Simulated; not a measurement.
Consider AlBiO₃ (space group R3c, No. 161; a = 5.363 Å, c = 13.262 Å (hexagonal axes); relaxed here from a computed database's structure, its experimental status unchecked).

Method: DFT with PBEsol, PAW potentials and a 420 eV plane-wave cutoff, scalar-relativistic without spin-orbit coupling.

One change was made to it. Results:

```
quantity                             base       after
-----------------------------  ----------  ----------
shortest interatomic distance    188.1 pm    207.3 pm
c/a ratio                           2.473       2.667
band gap                          2.84 eV        zero
density                        8.56 g/cm³  7.34 g/cm³
```

What was done to the base?
(A) Al → P
(B) O → Te
(C) Al → Mg

C, Al → Mg. For comparison, the band gap in the other runs: Al → P gives 2.02 eV; O → Te gives 0.42 eV.

Spin-orbit coupling, missing from the scalar runs, can matter with Bi and Te. No phonon test of stability was made. As relaxed here, MgBiO3, BiPO3 and AlBiTe3 are hypothetical phases, not in the database extracts checked. The final runs are not spin-polarised. MgBiO3 has an odd number of electrons per formula unit (formally Bi⁴⁺), and its R3c cell keeps all Bi sites equivalent. Splitting into Bi³⁺ and Bi⁵⁺, which could open a gap, was thus not tested, so the zero gap belongs to this symmetric, non-magnetic state.
